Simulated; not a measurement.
Results of LDA (plane waves, PAW) for ZnSnP2 (I-42d, No. 122, 8 atoms in the cell; start mp-4175).

Numerical settings: plane-wave cutoff 520 eV, 8×8×8 k mesh, Fermi–Dirac smearing 0.01 eV, scalar-relativistic PAW data made under PBE.

Cell (relaxed at this level):

```xyz
8
Lattice="-2.7852 2.7852 5.5922 2.7852 -2.7852 5.5922 2.7852 2.7852 -5.5922" Properties=species:S:1:pos:R:3 pbc="T T T"
Zn     0.0000     2.7852     2.7961
Zn     0.0000     0.0000     0.0000
Sn     2.7852     0.0000     2.7961
Sn     0.0000     0.0000     5.5922
P      1.2479     1.3926     1.3980
P     -1.3926     1.5374     4.1941
P      1.5374     1.3926     6.9902
P      4.1779     1.2479    -1.3980
```

Q: Estimate the band gap that the calculation returns.

A: 
band gap: 0.81 eV

Spin–orbit coupling is not included.

Computed values are for the static lattice.

Computing time: around 2.9 core-minutes (rough).

A start named mp-… is a Materials Project structure, which need not be a measured phase.

The program is a quantum-chemistry and plane-wave code.
